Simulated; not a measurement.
## KNbO3: Te on a O site, symmetric start

Consider a 15-atom supercell of KNbO3 in the cubic perovskite structure (space group Pm-3m, No. 221; a = 3.996 Å) at its relaxed geometry.

One thing is altered: a neutral Te on a O site, symmetric start, atoms relaxed at fixed cell.

The values are results of r2SCAN (PAW; 500 eV plane waves; no spin-orbit coupling), earlier PAW set, not measurements. Settings: 4×5×5 k-points, 0.01 eV Fermi–Dirac smearing.

```json
[
 {"quantity": "pressure", "base": "0.0 GPa", "changed": "26.1 GPa", "shift": "+26.1 GPa"},
 {"quantity": "energy gained by relaxation", "base": "–", "changed": "9.52 eV", "shift": "–"},
 {"quantity": "largest displacement of a host atom from its site in the perfect cell", "base": "–", "changed": "0.53 Å", "shift": "–"},
 {"quantity": "mean distance from the defect site to its nearest host atoms", "base": "2.00 Å", "changed": "2.40 Å", "shift": "+0.40 Å"}
]
```

Final structure:

```yaml
crystal:
  lattice:
    - [3.99630, -3.99630, -3.99630]
    - [0.00000, 3.99630, -3.99630]
    - [3.99630, 0.00000, 3.99630]
  atoms:
    - { symbol: K, position: [0.00503, 0.99567, 0.99134] }
    - { symbol: K, position: [0.66667, 0.66667, 0.33333] }
    - { symbol: K, position: [0.32830, 0.33766, 0.67532] }
    - { symbol: Nb, position: [0.86953, 0.36537, 0.73074] }
    - { symbol: Nb, position: [0.46380, 0.96796, 0.93592] }
    - { symbol: Nb, position: [0.16667, 0.66667, 0.33333] }
    - { symbol: Te, position: [0.66667, 0.16667, 0.33333] }
    - { symbol: O, position: [0.37611, 0.78871, 0.57743] }
    - { symbol: O, position: [0.95722, 0.54462, 0.08924] }
    - { symbol: O, position: [0.03459, 0.52952, 0.55935] }
    - { symbol: O, position: [0.66667, 0.16667, 0.83333] }
    - { symbol: O, position: [0.29874, 0.80381, 0.10731] }
    - { symbol: O, position: [0.03459, 0.02983, 0.55935] }
    - { symbol: O, position: [0.66667, 0.66667, 0.83333] }
    - { symbol: O, position: [0.29874, 0.30350, 0.10731] }
```

Other magnetic orders, which the real material may have, were not ruled out. The cell is small, so the values are those of an ordered compound at a high defect concentration; dilute-limit values will differ. The mesh was chosen for an insulator and is coarse for the gapless case. The defect started on the symmetric site and kept its symmetry, so it may sit on a saddle. Starting moments died away, wholly or in part, for Te on a O site; another magnetic solution may exist. No Hubbard U is applied, and correlation can decide whether such a compound is a metal. Many cubic perovskites are stable only at high temperature; tilts and polar distortions were not tested. The defect cell is spin-polarised and ends with 0.0 μB. This is not the structure that KNbO3 has at room temperature and ambient pressure.
